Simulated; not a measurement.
BeTe, response to strain

Consider BeTe in the zinc blende structure (space group F-43m, No. 216; a = 5.6635 Å). Axes: x, y, z lie along the cube axes.

Strains are applied to the cell and any free atomic positions relax.

All numbers come from PBE, PAW, 420 eV (no SOC).

Notes on the quantities. energy relative to the base: free energy F.

| case | energy relative to the base | band gap | volume per atom |
|---|---|---|---|
| base | 0 meV/atom | 2.03 eV | 22.71 Å³ |
| tensor shear ε_xy = +2.00 % | +5.6 meV/atom | 1.78 eV | 22.70 Å³ |
| tensor shear ε_xy = +1.71 % | +4.1 meV/atom | 1.83 eV | 22.70 Å³ |
| tensor shear ε_xy = +0.86 % | … | … | 22.71 Å³ |
| tensor shear ε_xy = +0.57 % | +0.5 meV/atom | 1.98 eV | 22.71 Å³ |
| tensor shear ε_xy = +0.29 % | +0.1 meV/atom | 2.00 eV | 22.71 Å³ |
| tensor shear ε_xy = +1.14 % | +1.8 meV/atom | 1.91 eV | 22.70 Å³ |
| tensor shear ε_xy = +1.43 % | +2.9 meV/atom | 1.87 eV | 22.70 Å³ |

**Question.** What belongs in the blanks?

**Answer.** 
- tensor shear ε_xy = +0.86 %, energy relative to the base: +1.0 meV/atom
- tensor shear ε_xy = +0.86 %, band gap: 1.94 eV

Spin-orbit coupling, missing from the scalar runs, can matter with Te. Stability against distortions was not tested.
